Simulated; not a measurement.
CsCl-type RhAl: properties by level of theory

| level (code) | equilibrium lattice constant a (Å) | formation enthalpy (eV/atom) |
|---|---|---|
| PBE-D3(BJ) | 2.969 | -1.117 |
| PBE-D4 | 2.967 | -1.108 |
| rVV10 | 3.017 | -1.042 |

The program's density-functional and Hartree–Fock values are scalar-relativistic unless marked +SOC, with PAW data made under PBE.

The computed numbers hold no vibrational or temperature effects.

The starting cell was made by putting Rh and Al into the CsCl prototype, which is the known structure of RhAl, and was relaxed at each level.

The program is a first-principles code.
